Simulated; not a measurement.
```yaml
crystal:
  lattice:
    - [6.43193, 0.00000, 0.00000]
    - [0.00000, 5.53058, -0.00117]
    - [0.00000, -0.00110, 5.21338]
  atoms:
    - { symbol: Ga, position: [0.00239, 0.33391, 0.99790] }
    - { symbol: Ga, position: [0.49761, 0.33391, 0.99790] }
    - { symbol: Ga, position: [0.25000, 0.83586, 0.99965] }
    - { symbol: Ga, position: [0.75000, 0.83138, 0.00329] }
    - { symbol: Si, position: [0.25000, 0.16648, 0.49660] }
    - { symbol: Ga, position: [0.75000, 0.15563, 0.50160] }
    - { symbol: Ga, position: [0.49946, 0.67021, 0.50218] }
    - { symbol: Ga, position: [0.00054, 0.67021, 0.50218] }
    - { symbol: N, position: [0.02519, 0.32160, 0.38270] }
    - { symbol: N, position: [0.47481, 0.32160, 0.38270] }
    - { symbol: N, position: [0.25000, 0.86359, 0.38275] }
    - { symbol: C, position: [0.75000, 0.82370, 0.37712] }
    - { symbol: N, position: [0.25000, 0.16630, 0.84235] }
    - { symbol: N, position: [0.75000, 0.17431, 0.88004] }
    - { symbol: N, position: [0.49426, 0.66566, 0.87951] }
    - { symbol: N, position: [0.00574, 0.66566, 0.87951] }
```

The mixing enthalpy is taken against the end members in the wurtzite type (which need not be the stable form of CSi), relaxed in the same cell and mesh.

Methods: PBE (plane waves to 420 eV, PAW); HSE06 (plane waves to 420 eV, PAW). Geometries and values that name no level are of the first. No spin–orbit coupling; PBE gaps are too small against experiment. Its k-point mesh 3×4×4, Fermi–Dirac width 0.01 eV. HSE06 ran on meshes of its own (2×3×3); its edges and gaps are taken over the mesh and over extra points off it, mostly where PBE has its edges.

Task: Give the composition and order of this alloy cell, and its volume, bond lengths, mixing enthalpy and gap.

Result: A 16-atom cell of (Ga,Si)(N,C) started in the wurtzite structure, site fractions Ga 0.875, Si 0.125, N 0.875, C 0.125, short-range order -0.14 among the nearest mixed sites (0 is random, a negative value favours unlike neighbours), space group Pm at the end.
```
Property                                                                                               Result
----------------------------------------------------------  -------------------------------------------------
volume per atom                                                                                      11.59 Å³
Ga–N bonds (within 1.22 times the sum of covalent radii)         1.995 Å on average, from 1.935 to 2.088 (24)
C–Ga bonds (within 1.22 times the sum of covalent radii)          1.941 Å on average, from 1.935 to 1.949 (4)
N–Si bonds (within 1.22 times the sum of covalent radii)          1.786 Å on average, from 1.777 to 1.803 (4)
mixing enthalpy per site of the first mixed sublattice                                                 25 meV
departure of the mean lattice parameter from Vegard's line  under 0.15 %, inside the noise of the relaxations
PBE gap over the mesh and listed points off it                                                        1.70 eV
HSE06 gap (2×3×3 mesh)                                                                                2.87 eV
```
